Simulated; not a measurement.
# A computed series for GaN: alloy series

Take GaN in the wurtzite structure (space group P6_3mc, No. 186) as the base.

Space group P6₃mc (No. 186); a = 3.1826 Å, b = 3.1826 Å, c = 5.1853 Å, α = 90.00°, β = 90.00°, γ = 120.00°

| atom | site | symmetry | x | y | z |
|---|---|---|---|---|---|
| Ga | 2b | 3m. | 0.6667 | 0.3333 | 0.0009 |
| N | 2b | 3m. | 0.3333 | 0.6667 | 0.1243 |

The other end (x = 1) is GaP in the wurtzite structure (space group P6_3mc, No. 186; a model cell, its experimental status unchecked): 20.10 Å³/atom, gap 1.29 eV; this end may not be an ambient phase.

P replaces a fraction x of N; each row is one arrangement (x, atoms in the cell, starting space group or random), fully relaxed.

Method: PBEsol/PAW, scalar-relativistic without spin-orbit coupling.

| P fraction x | volume per atom (Å³/atom) |
|---|---|
| 0 | 11.371 |
| 0.5 (Pmc2_1, 8 atoms) | 15.312 |
| 0.5 (Cm, 8 atoms) | 15.377 |
| 0.75 (P3m1, 8 atoms) | ? |
| 1 | 20.097 |

**Question.** Fit V(x) = (1 − x) V(0) + x V(1) − b x(1 − x) with the ends held (b = 0 is Vegard's rule) to the rows shown and predict the withheld row.

**Answer.** Least squares on the printed values gives b = 1.56 Å³/atom, against 17.916 Å³/atom from the straight line alone (largest residual 0.033 Å³/atom); this predicts 17.623 Å³/atom, and the run gives 17.849 Å³/atom, 0.226 higher.

Each cell is one ordered arrangement of few atoms, which overstates ordering effects compared with a random alloy. No phonon test of stability was made. The final runs are not spin-polarised. This is not the structure that GaP has at room temperature and ambient pressure.
